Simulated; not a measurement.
Start from CuI in the wurtzite structure (space group P6_3mc, No. 186; a = 4.187 Å, c = 6.898 Å). Axes: x lies along a and z along c of the hexagonal cell.

Modification: biaxial strain −0.51 %, plane normal [001], relaxed out of plane (Cartesian); in-plane vectors clamped, the third vector and the atoms free.

Levels (PAW): PBEsol (420 eV, spin-orbit coupling left out); r2SCAN (500 eV, no SOC).

The geometry is relaxed with PBEsol.

| Item | Result |
|---|---|
| PBEsol band gap | 1.22 eV |
| PBEsol pressure | 0.30 GPa |
| PBEsol electron mass | 0.13 mₑ out of plane, 0.15 mₑ in plane (at Γ) |

With r2SCAN at the same geometry, the band gap rises by 0.634 eV (1.22 eV → 1.86 eV); the pressure grows by 2.10 GPa to 2.40 GPa; the electron mass becomes 0.16 mₑ out of plane, 0.20 mₑ in plane (at Γ) (PBEsol: 0.13 mₑ out of plane, 0.15 mₑ in plane (at Γ)).

Single points use the geometry relaxed with PBEsol. Their cutoffs differ, which shifts pressures a little. Spin-orbit coupling, missing from the scalar runs, can matter with I. Masses are band curvatures over ±0.01 Å⁻¹ around the edge. No phonon test of stability was made. All final runs are without spin polarisation. This is not the structure that CuI has at room temperature and ambient pressure.
